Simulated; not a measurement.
ZnS, pressure series

Start from ZnS (space group R3m, No. 160).

```xyz
6
Lattice="1.8919 1.0923 9.2999 -1.8919 1.0923 9.2999 0.0000 -2.1846 9.2999" Properties=species:S:1:pos:R:3 pbc="T T T"
Zn     0.0000     0.0000     0.0004
Zn     0.0000     0.0000    21.6977
Zn     0.0000     0.0000    15.4963
S      0.0000     0.0000    25.5767
S      0.0000     0.0000    13.1735
S      0.0000     0.0000    19.3793
```

Cell and atoms are relaxed at each pressure.

Levels (PAW): PBEsol (420 eV, no spin-orbit coupling); HSE06 (420 eV, scalar-relativistic without spin-orbit coupling).

Band gaps by level, all at the geometries relaxed with PBEsol:

```csv
case,PBEsol,HSE06
base,2.13 eV,3.51 eV
pressure 0.3 GPa,2.15 eV,…
pressure 0.7 GPa,2.17 eV,3.55 eV
pressure 1.5 GPa,2.21 eV,3.60 eV
pressure 3 GPa,2.29 eV,…
pressure 5 GPa,2.38 eV,3.78 eV
```

Question: Complete the table.

Answer: 
- pressure 0.3 GPa, HSE06: 3.53 eV
- pressure 3 GPa, HSE06: 3.68 eV

Single points use the geometry relaxed with PBEsol. Load acts through the strain it causes; cell and atoms are relaxed under it. No phonon test of stability was made. No other phases were tried under pressure. This is not the structure that ZnS has at room temperature and ambient pressure.
